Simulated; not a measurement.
**Al: energy against volume**

Al (fcc, Fm-3m, 16.186 Å³/atom and stress up to 0.01 GPa in the relaxed cell, cube axes along x, y and z) under an equal strain ε along all three axes. PBEsol in a plane-wave DFT program (PAW, default set), 420 eV, 28×28×28 Γ-centred mesh, Fermi-Dirac smearing 0.10 eV.

Here V stands for volume and E for E less E0.

```csv
volume (Å³/atom),E less E0 (meV/atom),pressure (GPa)
14.773,?,?
15.234,15.64,5.69
15.469,8.58,4.11
15.705,3.69,2.64
15.945,0.86,1.27
16.186,0.00,-0.01
16.430,1.00,-1.19
16.677,3.78,-2.29
16.926,8.22,-3.32
17.177,14.26,-4.26
```

Task: Fit E against V with the third-order Birch-Murnaghan form, a cubic in V^(-2/3), and predict the withheld value at V = 14.773.

Result: With u = V^(-2/3) - 0.156, the rows have u = 0.006726, 0.005074, 0.003456, 0.001852, 0.000281, -0.001270, -0.002801, -0.004308, -0.005789. Least squares gives E = 0.047 - 266.99·u + 380975·u² + 520319·u³. Residuals (row less fit): -0.005, 0.011, -0.006, -0.003, -0.002, 0.001, 0.008, -0.006, 0.001; standard error 0.008 (degrees of freedom: 5). Its minimum lies at u = 0.000350, so V0 = (0.156350)^(-3/2) = 16.18. There d²E/du² = 763000 and d³E/du³ = 3122000, so B0 = (4/9) × 16.18^(-7/3) × 763000 × 0.160218 = 82.1 GPa (the last factor turns the table's units into GPa). At the withheld row, u = 0.010094, so E = 0.047 - 266.99 × 0.010094 + 380975 × 0.010094² + 520319 × 0.010094³ = 36.704 meV/atom. The calculation gives 36.76 meV/atom, 0.056 meV/atom above the prediction (0.2 % of the range of E in the table). The row lies outside the fitted rows, so this is an extrapolation. From the scatter of the fitted rows alone, a prediction at this place has a standard error of 0.037 meV/atom, so the miss is 1.5 times that.

In a metal these values are sensitive to mesh and smearing; energies are taken to zero smearing, stresses follow the free energy. Other structures, which can take over under pressure, weren't tried. The same form fitted to the pressure column gives B0' = 4.5. Rows are the converged runs of the series near zero and its far end; series whose fitted rows scatter by over a few per cent of the range, as at a crossing or softening among them, aren't shown in this form.
